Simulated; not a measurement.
# What pressure −2 GPa does to CaCd2P2

The reference is CaCd₂P₂ (space group P-3m1, No. 164; a = 4.247 Å, c = 6.929 Å).

Now apply this change: a negative pressure, −2 GPa.

Method: PBEsol (plane waves to 420 eV, PAW, scalar-relativistic without spin-orbit coupling). Settings: 9×9×5 k-points, 0.05 eV Fermi–Dirac smearing.

Volume per atom: 22.40 Å³ (base 21.65 Å³)
Density: 4.85 g/cm³ (base 5.01 g/cm³)
Lattice parameter a: 4.287 Å (base 4.247 Å)
c/a ratio: 1.641 (base 1.632)
Shortest interatomic distance: 2.616 Å (base 2.596 Å)
Enthalpy H = E + PV relative to the base's energy: -0.27 eV/atom
Band gap: 0.77 eV (base 0.88 eV)
Gap character: direct at Γ (base direct at Γ)
Mean gap deformation potential ΔEg/Δln V: -3.2 eV
Width of the top valence band: 2.04 eV (base 2.13 eV)
Electron mass: 0.13 mₑ along c, 0.081 mₑ across (at Γ) (base 0.17 mₑ along c, 0.092 mₑ across (at Γ))
Valence-band top at Γ (three highest levels, from the VBM): 0.00, 0.00, -0.09 eV (base 0.00, 0.00, -0.11 eV)

Load acts through the strain it causes; cell and atoms are relaxed under it. Masses are band curvatures over ±0.01 Å⁻¹ around the edge. No phonon test of stability was made.

The program is a first-principles code.
